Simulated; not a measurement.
System: Ta vacancy in TaAs (I4_1md) (neutral cell). Computed with PBE, PAW (plane waves to 420 eV).

Cell of 48 host sites held at the relaxed PBE lattice; a 2×2×2 k-point mesh shifted by half a step; Fermi-Dirac width 0.10 eV, spin-restricted; finite-size errors left in. Energies are static. Spin-orbit coupling is left out. Forms of the defect that were not tried may lie lower.

Barriers: single points on a 3×4×3 k-point mesh shifted by half a step at the bands' geometries.

Relaxed starting cell (atoms counted from 1):

```yaml
crystal:
  lattice:
    - [10.38926, 0.00000, 0.00000]
    - [0.00000, 6.92618, 0.00000]
    - [0.00000, 0.00000, 11.73508]
  atoms:
    - { symbol: Ta, position: [0.16622, 0.49975, 0.25387] }
    - { symbol: Ta, position: [0.49964, 0.99976, 0.25232] }
    - { symbol: Ta, position: [0.49619, 0.49973, 0.25339] }
    - { symbol: Ta, position: [0.83281, 0.99975, 0.25232] }
    - { symbol: Ta, position: [0.83625, 0.49976, 0.25339] }
    - { symbol: Ta, position: [0.16622, 0.24801, 0.99775] }
    - { symbol: Ta, position: [0.16623, 0.75149, 0.99776] }
    - { symbol: Ta, position: [0.49858, 0.24658, 0.00147] }
    - { symbol: Ta, position: [0.49857, 0.75291, 0.00147] }
    - { symbol: Ta, position: [0.83387, 0.24658, 0.00146] }
    - { symbol: Ta, position: [0.83387, 0.75291, 0.00147] }
    - { symbol: As, position: [0.16622, 0.99975, 0.83135] }
    - { symbol: As, position: [0.16623, 0.49976, 0.83133] }
    - { symbol: As, position: [0.49920, 0.99974, 0.83290] }
    - { symbol: As, position: [0.49921, 0.49975, 0.83502] }
    - { symbol: As, position: [0.83326, 0.99975, 0.83290] }
    - { symbol: As, position: [0.83324, 0.49975, 0.83503] }
    - { symbol: As, position: [0.00160, 0.99975, 0.09069] }
    - { symbol: As, position: [0.00289, 0.49975, 0.08325] }
    - { symbol: As, position: [0.33084, 0.99975, 0.09069] }
    - { symbol: As, position: [0.32956, 0.49974, 0.08325] }
    - { symbol: As, position: [0.66622, 0.99975, 0.08435] }
    - { symbol: As, position: [0.66622, 0.49975, 0.08521] }
    - { symbol: Ta, position: [0.99960, 0.25030, 0.74998] }
    - { symbol: Ta, position: [0.99961, 0.74920, 0.74997] }
    - { symbol: Ta, position: [0.33285, 0.25030, 0.74998] }
    - { symbol: Ta, position: [0.33284, 0.74921, 0.74996] }
    - { symbol: Ta, position: [0.66623, 0.25078, 0.75174] }
    - { symbol: Ta, position: [0.66623, 0.74871, 0.75174] }
    - { symbol: Ta, position: [0.99378, 0.99977, 0.50028] }
    - { symbol: Ta, position: [0.99918, 0.49972, 0.49873] }
    - { symbol: Ta, position: [0.33868, 0.99976, 0.50028] }
    - { symbol: Ta, position: [0.33327, 0.49973, 0.49872] }
    - { symbol: Ta, position: [0.66623, 0.99975, 0.50106] }
    - { symbol: Ta, position: [0.66623, 0.49976, 0.50148] }
    - { symbol: As, position: [0.00453, 0.24596, 0.33124] }
    - { symbol: As, position: [0.00452, 0.75353, 0.33126] }
    - { symbol: As, position: [0.32791, 0.24594, 0.33124] }
    - { symbol: As, position: [0.32794, 0.75353, 0.33125] }
    - { symbol: As, position: [0.66623, 0.25125, 0.33414] }
    - { symbol: As, position: [0.66622, 0.74825, 0.33413] }
    - { symbol: As, position: [0.16623, 0.24531, 0.58101] }
    - { symbol: As, position: [0.16622, 0.75418, 0.58099] }
    - { symbol: As, position: [0.50021, 0.25184, 0.58372] }
    - { symbol: As, position: [0.50021, 0.74766, 0.58372] }
    - { symbol: As, position: [0.83225, 0.25184, 0.58372] }
    - { symbol: As, position: [0.83226, 0.74766, 0.58372] }
```

End state 1 differs by these moves (Å; atoms that move under 0.08 Å are left out):

```tsv
atom	element	Δx	Δy	Δz
1	Ta	0.00	-0.10	-0.05
7	Ta	0.00	1.81	2.95
12	As	0.00	-0.04	0.14
13	As	0.00	0.03	0.14
18	As	-0.02	-0.06	-0.11
20	As	0.02	-0.06	-0.11
36	As	-0.09	0.02	0.04
38	As	0.09	0.02	0.04
```

Q: What is the computed forward and backward barriers to end state 1 (PBE, PAW)?

A: forward 3.23 eV, backward 3.21 eV; at the saddle point atom 7 has neighbours 2 As at 2.48, 2 As at 2.70, 2 As at 2.87; Ta at 2.72 Å. The saddle point's order was not checked, and it lies on a symmetry element of the cell, where a band can be held.
